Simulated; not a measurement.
Worked sum: formation energy of BP (rock salt, Fm-3m) from the elements

Consider the formation energy of BP (rock salt, Fm-3m) from the elements. Reaction: B (R-3m) + P (black phosphorus) → BP (rock salt). Negative: the products are lower in energy. The value is per atom of the solid.

BP (rock salt, Fm-3m), 2 atoms in the cell; this is a structure built by hand that this text hasn't matched to a measured one. Conventional cell: a = b = c = 4.2684 Å, α = β = γ = 90.00°.

Method: PAW, neutral cells at 0 K with nuclei at rest, on structures from PBE+D3(BJ). The program runs with its default PAW set. Other levels take these structures. The lattices are those relaxed with PBE+D3(BJ), so at other levels the solids can be strained, which adds to the spread. The D4 dispersion term computed beside r2SCAN is taken off here; RPBE was run without one.

Total energies of the cells in eV, at zero smearing width. They compare only within one column; the weights balance every element.

| cell | atoms | weight | r2SCAN | RPBE |
|---|---|---|---|---|
| BP (rock salt) | 2 | +12 | -914.26124 | -914.58014 |
| B (R-3m) | 12 | −1 | -1878.62213 | -1883.98291 |
| P (black phosphorus) | 4 | −3 | -3036.47913 | -3035.41483 |

r2SCAN: 12 × (-914.26124) − (-1878.62213) − 3 × (-3036.47913) = 16.925 eV; dividing by 24 atoms gives 0.71 eV/atom.

RPBE: 12 × (-914.58014) − (-1883.98291) − 3 × (-3035.41483) = 15.266 eV; dividing by 24 atoms gives 0.64 eV/atom.

What follows from the r2SCAN value: A formula unit of BP has 2 atoms, so it forms with 0.7052 × 2 = 1.410 eV, or 136.0 kJ/mol at 96.485 kJ/mol per eV.
